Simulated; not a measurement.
The size of the site moment on Co in a series of structures.

Cell A: a sheet of composition Co2, 2 atoms, hexagonal cell of 3.76 Å (12.2 Å²), symmetry P6/mmm, 0.0 Å thick under 16 Å of vacuum, in-plane vectors relaxed; planes from bottom to top: Co2, all atoms in one plane; a model cell; spin state with PBE: parallel moments, net moment 3.8 μB a cell, k-point mesh 18×18×1.
```xyz
2
Lattice="3.7593 0.0000 0.0000 -1.8797 3.2556 0.0000 0.0000 0.0000 16.0000" Properties=species:S:1:pos:R:3 pbc="T T T"
Co     0.0000     2.1704     8.0000
Co     1.8797     1.0852     8.0000
```

Cell B: a sheet of composition Co, 1 atom, square cell of 2.24 Å (5.0 Å²), symmetry P4/mmm, 0.0 Å thick under 16 Å of vacuum, in-plane vectors relaxed; planes from bottom to top: Co; a model cell; spin state with PBE: net moment 1.9 μB a cell, k-point mesh 26×26×1.
```
CELL_PARAMETERS angstrom
      2.24366     0.00000     0.00000
      0.00000     2.24366     0.00000
      0.00000     0.00000    16.00000
ATOMIC_POSITIONS crystal
  Co 0.00000 0.00000 0.50000
```

Cell C: a sheet of composition Co laid out as a (0001) plane of Co (hcp, P6₃/mmc), 1 atom, hexagonal cell of 2.49 Å (5.4 Å²), symmetry P6/mmm, 0.0 Å thick under 16 Å of vacuum, in-plane vectors held at the crystal's; planes from bottom to top: Co; all atoms within 0.5 Å of the crystal's sites, so no reconstruction; a model cell; spin state with PBE: net moment 1.9 μB a cell, k-point mesh 22×22×1.
```
Co
1.0
    2.49334     0.00000     0.00000
   -1.24667     2.15929     0.00000
    0.00000     0.00000    16.00000
Co
1
Direct
  0.00000   0.00000   0.50000
```

All numbers come from an electronic-structure code, plane waves with PAW, the program's default PAW set, cutoff 420 eV, 500 eV for r2SCAN. The structures are at rest with PBE, within the held lattices; other levels are single points on them. Neutral cells; Fermi-Dirac smearing of at most 0.10 eV in the solids, energies taken to zero width. The lattices are those relaxed with PBE or held as stated, so at other levels the solids can be strained, which adds to the spread. No search over spin orders was made beyond those shown. A dispersion term ran beside these levels; it doesn't touch the electrons. Spin density integrated in a sphere around each atom; mean over the atoms, with the range where they differ.

Values (μB):

```json
[
 {"cell": "A", "PBE": "1.79", "r2SCAN": "1.99"},
 {"cell": "B", "PBE": "1.89", "r2SCAN": "2.13"},
 {"cell": "C", "PBE": "1.97", "r2SCAN": "2.10"}
]
```

With PBE the value is lowest for A and highest for C. With r2SCAN the value is lowest for A and highest for B.
